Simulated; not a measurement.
Worked sum: formation energy of Zr3N4 (I-43d) from the elements

Consider the formation energy of Zr3N4 (I-43d) from the elements. Reaction: 3 Zr (hcp) + 2 N2 (gas) → Zr3N4 (I-43d). A negative value means that the right-hand side lies lower. The value is per atom of the solid.

Zr3N4 (I-43d), 14 atoms in the cell. Conventional cell: a = b = c = 6.7816 Å, α = β = γ = 90.00°.

Method: PAW, neutral cells at 0 K with nuclei at rest, on structures from PBE. The program runs with its default PAW set. Other levels take these structures. The lattices are those relaxed with PBE, so at other levels the solids can be strained, which adds to the spread. A dispersion term (D3(BJ), or D4 for r2SCAN) was computed beside these levels and is taken off wherever the name lacks it.

Total energies of the cells in eV, at zero smearing width. They compare only within one column; the weights balance every element.

```json
[
 {"cell": "Zr3N4 (I-43d)", "atoms": "14", "weight": "+1", "PBE": "-28195.88530", "PBE+D3(BJ)": "-28201.35424"},
 {"cell": "Zr (hcp)", "atoms": "2", "weight": "−3", "PBE": "-8367.67060", "PBE+D3(BJ)": "-8368.72189"},
 {"cell": "N2 (gas)", "atoms": "2", "weight": "−4", "PBE": "-768.02626", "PBE+D3(BJ)": "-768.03814"}
]
```

PBE: (-28195.88530) − 3 × (-8367.67060) − 4 × (-768.02626) = -20.768 eV; dividing by 14 atoms gives -1.48 eV/atom.

PBE+D3(BJ): (-28201.35424) − 3 × (-8368.72189) − 4 × (-768.03814) = -23.036 eV; dividing by 14 atoms gives -1.65 eV/atom.

What follows from the PBE value: A formula unit of Zr3N4 has 7 atoms, so it forms with -1.4835 × 7 = -10.385 eV, or -1002.0 kJ/mol at 96.485 kJ/mol per eV.
